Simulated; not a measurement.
Where the default PAW files enter, the runs use the earlier of the program's two default sets.

Crystal: Li3Sb (Fm-3m, not sure to be the ambient phase, 4 atoms a cell, 17.5 Å³ an atom); both levels run on this one cell.

Complex bands along the normal of (111) by the program (plane waves, PAW, no spin-orbit coupling). r2SCAN gives a gap of 1.11 eV and a slowest mid-gap decay of 0.117 1/Å.

Question: What does PBE give on the same cell, and what does that do to the current through 2 nm?

Answer: Gap 0.72 eV, κ = 0.093 1/Å. The mid-gap transmission through 2 nm changes by exp(2 × 20 × (0.117 − 0.093)) = a factor of 2.6 against r2SCAN.

The program is a quantum-chemistry and plane-wave code.
